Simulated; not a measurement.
Step 3 of the relaxation of Si interstitial in rock-salt TiN, charge 0: positions (Å) and forces (eV/Å). Computed with PBE, PAW (plane waves to 420 eV). 4×4×4 shifted k-points, no spin polarisation. The relaxation began from host sites. No random moves were made, so the site's symmetry is held. Other starts of this defect can end lower.

```
65
Lattice="8.4938 0.0000 0.0000 0.0000 8.4938 0.0000 0.0000 0.0000 8.4938" Properties=species:S:1:pos:R:3:forces:R:3 pbc="T T T"
Ti    -0.2254    -0.2254    -0.2254   -0.6615   -0.6615   -0.6615
Ti    -0.2254     2.3488     2.3488   -0.6615    0.6615    0.6615
Ti     2.3488    -0.2254     2.3488    0.6615   -0.6615    0.6615
Ti     2.3488     2.3488    -0.2254    0.6615    0.6615   -0.6615
N      0.0326     0.0326     2.0908    0.8648    0.8648   -0.8648
N      0.0326     2.0908     0.0326    0.8648   -0.8648    0.8648
N      2.0908     0.0326     0.0326   -0.8648    0.8648    0.8648
N      2.0908     2.0908     2.0908   -0.8648   -0.8648   -0.8648
Ti     0.0038     0.0038     4.2507   -0.1148   -0.1148    0.6251
Ti     0.0038     2.1196     6.3666   -0.1148    0.1148   -0.6251
Ti     2.1196     0.0038     6.3666    0.1148   -0.1148   -0.6251
Ti     2.1196     2.1196     4.2507    0.1148    0.1148    0.6251
N     -0.0154    -0.0154     6.2938    0.0307    0.0307    0.1731
N     -0.0154     2.1389     4.3235    0.0307   -0.0307   -0.1731
N      2.1389    -0.0154     4.3235   -0.0307    0.0307   -0.1731
N      2.1389     2.1389     6.2938   -0.0307   -0.0307    0.1731
Ti     0.0038     4.2507     0.0038   -0.1148    0.6251   -0.1148
Ti     0.0038     6.3666     2.1196   -0.1148   -0.6251    0.1148
Ti     2.1196     4.2507     2.1196    0.1148    0.6251    0.1148
Ti     2.1196     6.3666     0.0038    0.1148   -0.6251   -0.1148
N     -0.0154     4.3235     2.1389    0.0307   -0.1731   -0.0307
N     -0.0154     6.2938    -0.0154    0.0307    0.1731    0.0307
N      2.1389     4.3235    -0.0154   -0.0307   -0.1731    0.0307
N      2.1389     6.2938     2.1389   -0.0307    0.1731   -0.0307
Ti    -0.0010     4.2619     4.2619   -0.0284    0.2154    0.2154
Ti    -0.0010     6.3554     6.3554   -0.0284   -0.2154   -0.2154
Ti     2.1244     4.2619     6.3554    0.0284    0.2154   -0.2154
Ti     2.1244     6.3554     4.2619    0.0284   -0.2154    0.2154
N      0.0016     4.2427     6.3746    0.0074   -0.0932    0.0932
N      0.0016     6.3746     4.2427    0.0074    0.0932   -0.0932
N      2.1219     4.2427     4.2427   -0.0074   -0.0932   -0.0932
N      2.1219     6.3746     6.3746   -0.0074    0.0932    0.0932
Ti     4.2507     0.0038     0.0038    0.6251   -0.1148   -0.1148
Ti     4.2507     2.1196     2.1196    0.6251    0.1148    0.1148
Ti     6.3666     0.0038     2.1196   -0.6251   -0.1148    0.1148
Ti     6.3666     2.1196     0.0038   -0.6251    0.1148   -0.1148
N      4.3235    -0.0154     2.1389   -0.1731    0.0307   -0.0307
N      4.3235     2.1389    -0.0154   -0.1731   -0.0307    0.0307
N      6.2938    -0.0154    -0.0154    0.1731    0.0307    0.0307
N      6.2938     2.1389     2.1389    0.1731   -0.0307   -0.0307
Ti     4.2619    -0.0010     4.2619    0.2154   -0.0284    0.2154
Ti     4.2619     2.1244     6.3554    0.2154    0.0284   -0.2154
Ti     6.3554    -0.0010     6.3554   -0.2154   -0.0284   -0.2154
Ti     6.3554     2.1244     4.2619   -0.2154    0.0284    0.2154
N      4.2427     0.0016     6.3746   -0.0932    0.0074    0.0932
N      4.2427     2.1219     4.2427   -0.0932   -0.0074   -0.0932
N      6.3746     0.0016     4.2427    0.0932    0.0074   -0.0932
N      6.3746     2.1219     6.3746    0.0932   -0.0074    0.0932
Ti     4.2619     4.2619    -0.0010    0.2154    0.2154   -0.0284
Ti     4.2619     6.3554     2.1244    0.2154   -0.2154    0.0284
Ti     6.3554     4.2619     2.1244   -0.2154    0.2154    0.0284
Ti     6.3554     6.3554    -0.0010   -0.2154   -0.2154   -0.0284
N      4.2427     4.2427     2.1219   -0.0932   -0.0932   -0.0074
N      4.2427     6.3746     0.0016   -0.0932    0.0932    0.0074
N      6.3746     4.2427     0.0016    0.0932   -0.0932    0.0074
N      6.3746     6.3746     2.1219    0.0932    0.0932   -0.0074
Ti     4.2430     4.2430     4.2430    0.0522    0.0522    0.0522
Ti     4.2430     6.3743     6.3743    0.0522   -0.0522   -0.0522
Ti     6.3743     4.2430     6.3743   -0.0522    0.0522   -0.0522
Ti     6.3743     6.3743     4.2430   -0.0522   -0.0522    0.0522
N      4.2502     4.2502     6.3670    0.1107    0.1107   -0.1107
N      4.2502     6.3670     4.2502    0.1107   -0.1107    0.1107
N      6.3670     4.2502     4.2502   -0.1107    0.1107    0.1107
N      6.3670     6.3670     6.3670   -0.1107   -0.1107   -0.1107
Si     1.0617     1.0617     1.0617    0.0000    0.0000    0.0000
```

The cell's energy here lies 0.62 eV above the relaxed end, reached after 7 steps.
